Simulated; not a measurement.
Surface energy of the (21-31) surface of hcp Zr in its 1x1 cell, outermost plane spacing 0.17 Å in the ideal cut, worked from total energies, which count from the potentials' own zero.

Level of theory: r2SCAN, at the PBE geometry (plane waves to 500 eV, PAW).

Set-up: 22 atoms, 10.5 Å thick at the start; mesh 7x5x1; 0.1 eV smearing; dipole correction on; single point; on the structure that PBE left under its start's symmetry; no spin, no spin-orbit, no U.

| quantity | value |
|---|---|
| slab, Zr22 | -92280.2927 eV |
| bulk cell, Zr2, on the slab's in-plane mesh | -8390.0437 eV |
| area of one face | 45.133 Å² |

Task: What surface energy follows, as the mean over the slab's two faces?

Result: the slab holds N = 11 bulk cells, so E(slab) − N·E(bulk) = 10.188 eV. Divided by 2A = 90.27 Å² this is 112.9 meV/Å², and with 1 eV/Å² = 16.02 J/m², γ = 1.81 J/m².
